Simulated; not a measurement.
```xyz
7
Lattice="3.1594 0.0000 0.0000 -1.5797 2.7361 0.0000 0.0000 0.0000 32.1810" Properties=species:S:1:pos:R:3 pbc="T T T"
S      1.5797     0.9120     8.6464
W      0.0000     1.8241    10.2234
S      1.5797     0.9120    11.8030
In     1.5797     0.9120    15.0127
In     0.0000     0.0000    17.9298
In     0.0000     1.8241    20.8065
In     1.5797     0.9120    23.7295
```

Method: PBE+D3(BJ) (plane waves to 420 eV, PAW). Spin–orbit coupling is left out; with elements this heavy it can move edges by tenths of an eV. Its k-point mesh 15×15×1, Fermi–Dirac width 0.05 eV. A dipole correction is on.

### Question
Name the layers and their stacking, and give its binding and band alignment.

### Answer
In-slab (1×1) on WS2 (1×1), started at parallel, shifted by (2/3,1/3) (WS2 trigonal-prismatic (1H); facing In atop S, held by symmetry; layers strained to one cell); the local minimum reached from a spacing of 2.9 Å, and another start can end elsewhere.
* **step of the vacuum level across the stack (top less bottom)**: -0.28 eV
* **in-plane strain of In-slab against the same thin slab relaxed alone**: -4.6 %
* **interaction energy of the frozen layers**: -32.6 meV/Å²
* **interaction energy without the D3 term at this geometry**: +2.0 meV/Å²
* **work functions of the lower and upper faces**: 4.17 and 3.89 eV
* **electron and hole barriers of WS2, by shifting the isolated sheet's edges rigidly with the potential inside it**: 0.38 and 1.55 eV
* **work function of the free In-slab face**: 3.87 eV
* **electron barrier by the Schottky–Mott rule, from the layers frozen as in the stack**: 0.11 eV
